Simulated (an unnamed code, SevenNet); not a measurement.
CdI₂ (P3m1, No. 156; start mp-570437; another space group than a measured phase of this formula): properties by level of theory

| level (code) | lattice constant a (Å) | lattice parameter c (Å) |
|---|---|---|
| SevenNet-0 (SevenNet) | 4.337 | 23.377 |
| SevenNet-l3i5 (SevenNet) | 4.337 | 23.240 |
| LDA (unnamed code) | 4.164 | 19.971 |
| PBE (unnamed code) | (withheld) | 23.223 |
| PBEsol (unnamed code) | 4.221 | (withheld) |
| PBE-D4 (unnamed code) | 4.240 | (withheld) |

Question: Fill in the missing entries.

Answer: 
- PBE (unnamed code), lattice constant a (Å): 4.330
- PBEsol (unnamed code), lattice parameter c (Å): 20.913
- PBE-D4 (unnamed code), lattice parameter c (Å): 20.438

Caveats: the relaxation could not lower the start's symmetry, so the cell can be a saddle point above a distorted one (SevenNet-0, SevenNet-l3i5, LDA, PBE, PBEsol, PBE-D4). The unnamed code's density-functional and Hartree–Fock values are scalar-relativistic unless marked +SOC, with PAW data made under PBE.

Static lattice: no zero-point or thermal effects.

A start named mp-… is a Materials Project structure, which can be a computed phase never made.
